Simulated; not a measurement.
## Pt: stress against strain

Pt (fcc, Fm-3m, 15.667 Å³/atom at rest) under an equal strain ε in the (001) plane with the normal axis free, as in a coherent film. PBE in a plane-wave DFT program (PAW, default set), 420 eV, 28×28×28 Γ-centred mesh, Fermi-Dirac smearing 0.10 eV; ions are relaxed within the symmetry of each cell. Stress is positive for a compressed cell.

Here s stands for strain and y for stress xx.

```
strain (%)  stress xx (GPa)
----------  ---------------
-3.00                     ?
-1.50                  3.79
-1.00                  2.41
-0.50                  1.15
0.00                   0.00
0.50                  -1.03
1.00                  -1.95
1.50                  -2.76
```

Fit y of the 7 rows that show it with a straight line. Means: s 0, y 0.230. About the means, the sum of products is -15.275 and the sum of squares of s is 7.0000; the slope is their ratio. Least squares gives y = 0.230 - 2.1821·s. Residuals (row less fit): 0.287, -0.002, -0.171, -0.230, -0.169, 0.002, 0.283; standard error 0.234 (degrees of freedom: 5). The slope gives the biaxial elastic modulus of this plane = 218 ± 9 GPa.

What does the fit predict for y at s = -3.00, and how far is the calculated value from it?

y = 0.230 - 2.1821 × (-3.0) = 6.776 GPa. The calculation gives 8.57 GPa, 1.794 GPa above the prediction (15.8 % of the range of y in the table). The row lies outside the fitted rows, so this is an extrapolation. From the scatter of the fitted rows alone, a prediction at this place has a standard error of 0.364 GPa, so the miss is 4.9 times that.

One order more, fitted to all 13 runs of the series, follows each within 0.02, so the miss is the next term of a smooth law. In a metal these values are sensitive to mesh and smearing; energies are taken to zero smearing, stresses follow the free energy. Rows are the converged runs of the series near zero and its far end; series whose fitted rows scatter by over a few per cent of the range, as at a crossing or softening among them, aren't shown in this form. Most that stay on the fit to the last digits aren't either.
